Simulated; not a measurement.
## LaN, response to strain

Consider LaN in the rock salt structure (space group Fm-3m, No. 225; a = 5.2495 Å; a model cell; relaxed with 0.1 eV smearing). Axes: x, y, z lie along the cube axes.

Strains are applied to the cell and any free atomic positions relax; under biaxial strain the out-of-plane vector relaxes too; under stress the whole cell relaxes.

Computed with DFT with PBEsol, PAW potentials and a 420 eV plane-wave cutoff, no spin-orbit coupling.

Notes on the quantities. pressure: mean of the normal stresses, compression positive; energy relative to the base: free energy F.

```csv
case,pressure,energy relative to the base,shortest interatomic distance
base,0.0 GPa,0 meV/atom,2.625 Å
"biaxial strain −2.55 %, plane normal [001], relaxed out of plane",4.8 GPa,+20 meV/atom,2.558 Å
"biaxial strain −4.69 %, plane normal [110], relaxed out of plane",7.9 GPa,+61 meV/atom,2.502 Å
"biaxial strain −1.05 %, plane normal [110], relaxed out of plane",1.7 GPa,+3.0 meV/atom,2.597 Å
"biaxial strain −0.30 %, plane normal [110], relaxed out of plane",0.5 GPa,+0.2 meV/atom,2.617 Å
uniaxial strain ε_yy = +3.27 %,-3.7 GPa,+12 meV/atom,2.625 Å
uniaxial strain ε_yy = +4.47 %,-4.8 GPa,+22 meV/atom,2.625 Å
tensor shear ε_xy = +2.53 %,-0.1 GPa,+10 meV/atom,2.625 Å
"uniaxial stress, 8 GPa tension along x",–,+28 meV/atom,2.590 Å
"uniaxial stress, 5 GPa compression along z",–,+7.3 meV/atom,2.555 Å
```

Stability under load was not tested beyond the relaxation. The base started in P3_121 and relaxed to Fm-3m at this level. The final runs are not spin-polarised.
